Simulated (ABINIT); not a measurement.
# Input and output of a self-consistent single point for Al (Fm-3m, 1 atom in the cell) (ABINIT)

Method: PBE, norm-conserving pseudopotentials (PseudoDojo nc-sr-05 PBE standard) (plane waves; ABINIT).

The input file:

```
# Al, PseudoDojo nc-sr-05 PBE standard
pp_dirpath "./"
pseudos "Al.upf"
acell 2.8499571120 2.8499571120 2.8499571120 Angstrom
rprim
        -0.0000000000    0.7071067812    0.7071067812
         0.7071067812   -0.0000000000    0.7071067812
         0.7071067812    0.7071067812   -0.0000000000
natom 1
ntypat 1
znucl 13
typat 1
xcart    0.0000000000    0.0000000000    0.0000000000
ecut 40 Ry
ixc 11
occopt 3
tsmear 0.00367493
nband 7
kptopt 1
ngkpt 10 10 10
nshiftk 1
shiftk 0 0 0
nstep 100
tolvrs 1.0e-12
prtwf 0
prtden 0
enunit 2
```

Output (repeated stretches shortened):

```
 Symmetries : space group Fm -3 m (#225); Bravais cF (face-center cubic)

 -outvars: echo values of preprocessed input variables --------
            acell      5.3856384321E+00  5.3856384321E+00  5.3856384321E+00 Bohr
             ecut      2.00000000E+01 Hartree
           enunit           2
              ixc          11
         kptrlatt       10    0    0      0   10    0      0    0   10
          kptrlen      5.38563843E+01
            natom           1
            nband           7
            ngfft          24      24      24
             nkpt          47
            nstep         100
             nsym          48
           ntypat           1
           occopt           3
            rprim     -0.0000000000E+00  7.0710678120E-01  7.0710678120E-01
                       7.0710678120E-01 -0.0000000000E+00  7.0710678120E-01
                       7.0710678120E-01  7.0710678120E-01 -0.0000000000E+00
          spgroup         225
           tolvrs      1.00000000E-12
           tsmear      3.67493000E-03 Hartree
            typat      1
            znucl       13.00000

== DATASET  1 ==================================================================

 Exchange-correlation functional for the present dataset will be:
  GGA: Perdew-Burke-Ernzerhof functional - ixc=11
 Citation for XC functional:
  J.P.Perdew, K.Burke, M.Ernzerhof, PRL 77, 3865 (1996)

 Real(R)+Recip(G) space primitive vectors, cartesian coordinates (Bohr,Bohr^-1):
 R(1)=  0.0000000  3.8082215  3.8082215  G(1)= -0.1312949  0.1312949  0.1312949
 R(2)=  3.8082215  0.0000000  3.8082215  G(2)=  0.1312949 -0.1312949  0.1312949
 R(3)=  3.8082215  3.8082215  0.0000000  G(3)=  0.1312949  0.1312949 -0.1312949
 Unit cell volume ucvol=  1.1045785E+02 bohr^3
 Angles (23,13,12)=  6.00000000E+01  6.00000000E+01  6.00000000E+01 degrees

 getcut: wavevector=  0.0000  0.0000  0.0000  ngfft=  24  24  24
         ecut(hartree)=     20.000   => boxcut(ratio)=   2.21357

12 -101130 2 -1 1876                          pspcod,pspxc,lmax,lloc,mmax
     nproj     2     2     2

   1.22442170E+01                                ecore*ucvol(ha*bohr**3)

_setup2: Arith. and geom. avg. npw (full set) are     472.145     472.113

--- !BeginCycle
solver: {iscf: 7, nstep: 100, nline: 4, wfoptalg: 0, }
tolerances: {tolvrs: 1.00E-12, }
...

     iter   Etot(hartree)      deltaE(h)  residm     vres2
 ETOT  1  -2.3159499941635    -2.316E+00 6.517E-02 1.029E+00
 ETOT  2  -2.3173012816466    -1.351E-03 2.694E-03 4.043E-02
 ETOT  3  -2.3173057330825    -4.451E-06 8.844E-04 4.017E-04
 ETOT  4  -2.3173058002365    -6.715E-08 3.990E-04 1.008E-06
 ETOT  5  -2.3173058003572    -1.207E-10 9.895E-05 9.660E-09
 ETOT  6  -2.3173058003588    -1.597E-12 6.974E-05 3.294E-11
 ETOT  7  -2.3173058003588     4.441E-16 2.537E-05 1.226E-13

 At SCF step    7       vres2   =  1.23E-13 < tolvrs=  1.00E-12 =>converged.

 Cartesian components of stress tensor (hartree/bohr^3)
  sigma(1 1)= -1.25054012E-05  sigma(3 2)=  0.00000000E+00
  sigma(2 2)= -1.25054012E-05  sigma(3 1)=  0.00000000E+00
  sigma(3 3)= -1.25054012E-05  sigma(2 1)=  0.00000000E+00

 ----iterations are completed or convergence reached----

 reduced coordinates (array xred) for    1 atoms
       0.000000000000      0.000000000000      0.000000000000
 cartesian forces (eV/Angstrom) at end:
    1     -0.00000000000000    -0.00000000000000    -0.00000000000000
 frms,max,avg= 0.0000000E+00 0.0000000E+00   0.000E+00  0.000E+00  0.000E+00 e/A
 length scales=  5.385638432150  5.385638432150  5.385638432150 bohr
              =  2.849957112000  2.849957112000  2.849957112000 angstroms
 Fermi (or HOMO) energy (hartree) =   0.26165   Average Vxc (hartree)=  -0.36509
 Eigenvalues (hartree) for nkpt=  47  k points:
 kpt#   1, nband=  7, wtk=  0.00100, kpt=  0.0000  0.0000  0.0000 (reduced coord)
  -0.15387    0.72265    0.72265    0.72265    0.77924    0.77924    0.77924
      occupation numbers for kpt#   1
   2.00000    0.00000    0.00000    0.00000    0.00000    0.00000    0.00000
 prteigrs : prtvol=0 or 1, do not print more k-points.

 Fermi (or HOMO) energy (eV) =   7.11990   Average Vxc (eV)=  -9.93469
 Eigenvalues (   eV  ) for nkpt=  47  k points:
 kpt#   1, nband=  7, wtk=  0.00100, kpt=  0.0000  0.0000  0.0000 (reduced coord)
  -4.18704   19.66423   19.66423   19.66423   21.20414   21.20414   21.20414
 prteigrs : prtvol=0 or 1, do not print more k-points.

--- !EnergyTerms
comment             : Components of total free energy in Hartree
kinetic             :  8.59502397865537E-01
hartree             :  3.59454931217951E-03
xc                  : -1.08527115362056E+00
Ewald energy        : -2.70886023428206E+00
psp_core            :  1.10849677745985E-01
local_psp           :  1.27054229593957E-01
non_local_psp       :  3.76567775342553E-01
internal            : -2.31656275804242E+00
'-kT*entropy'       : -7.43042316379590E-04
total_energy        : -2.31730580035880E+00
total_energy_eV     : -6.30570976545677E+01
band_energy         :  2.82964971328258E-01
...

-Cartesian components of stress tensor (GPa)         [Pressure=  3.6792E-01 GPa]
- sigma(1 1)= -3.67921543E-01  sigma(3 2)=  0.00000000E+00
- sigma(2 2)= -3.67921543E-01  sigma(3 1)=  0.00000000E+00
- sigma(3 3)= -3.67921543E-01  sigma(2 1)=  0.00000000E+00

 Calculation completed.
```

The run converged in 7 iterations.

The starting cell comes from a database of computed structures (which also holds hypothetical and non-ambient phases and stackings), without a prior relaxation at this level. Its lattice was rescaled by a random factor within 2.5 % of one.
